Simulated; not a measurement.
Data:

End structure of F on the (100) surface of silicon (p(2x2) alternately buckled dimers; a constructed slab, bottom: monofluoride dimers), one in a cell of 60 Å², started at the site 'over Si at depth 1.5 Å':

```xyz
37
Lattice="7.7357 0.0000 0.0000 0.0000 7.7357 0.0000 0.0000 0.0000 30.5000" Properties=species:S:1:pos:R:3 pbc="T T T"
Si     2.6476     0.0000    11.3556
Si     5.1120     0.0000    11.3478
Si     2.6367     3.8679    11.3526
Si     5.1005     3.8679    11.3491
Si     1.9339     1.9339    12.5341
Si     5.8018     1.9339    12.5341
Si     1.9339     5.8018    12.5341
Si     5.8018     5.8018    12.5341
Si     0.0000     1.9339    13.9016
Si     3.8679     1.9339    13.9016
Si     0.0000     5.8018    13.9016
Si     3.8679     5.8018    13.9016
Si    -0.0431    -0.0008    15.2615
Si     3.8968     0.0003    15.2654
Si    -0.0150     3.8684    15.2681
Si     3.8847     3.8674    15.2853
Si     1.9297     0.0006    16.5323
Si     5.7885    -0.0001    16.7132
Si     1.9319     3.8689    16.6038
Si     5.8098     3.8675    16.6908
Si     1.9470     1.8966    17.8938
Si     5.8016     1.9452    18.0972
Si     1.9472     5.8415    17.8957
Si     5.8032     5.7892    18.0972
Si     0.0768     1.8965    19.3707
Si     3.7927     2.0091    19.3729
Si     0.0782     5.8374    19.3698
Si     3.7943     5.7220    19.3748
Si     0.8093    -0.0017    20.5570
Si     3.1681    -0.0025    20.3397
Si     1.1019     3.8663    20.0374
Si     3.3015     3.8652    20.7983
F      2.1340     0.0000     9.8194
F      5.6022     0.0000     9.8037
F      2.1186     3.8679     9.8182
F      5.5914     3.8679     9.8049
F      0.2971    -0.0049    22.1015
```

Set-up: 37 atoms, 11.1 Å thick at the start with caps and adatoms under the adsorbate (thin: gaps and levels are the slab's own); mesh 3x3x1; 0.01 eV smearing; dipole correction on; single point; no symmetry held, on the structure that PBE left; spin-polarised, ending with about 1.0 μB a cell; orders that need a larger cell were not tried, no spin-orbit, no U, no dispersion correction. The program's check for a lower electronic state was not made. At the end it is bonded to Si. In PBE it is, or lies within 0.03 eV of, the lowest of the starts that converged; the order may differ at this level.

A negative adsorption energy means that the adsorbate is more stable on the surface than in its reference.

Question: What change of the step from the bottom to the top vacuum level, against the clean slab does r2SCAN, at the PBE geometry and the start's symmetry give?

Answer: 0.30 eV

Question: Estimate the adsorption energy against ½ F2(g) at the same level that r2SCAN, at the PBE geometry and the start's symmetry returns for this input.

Answer: -4.74 eV
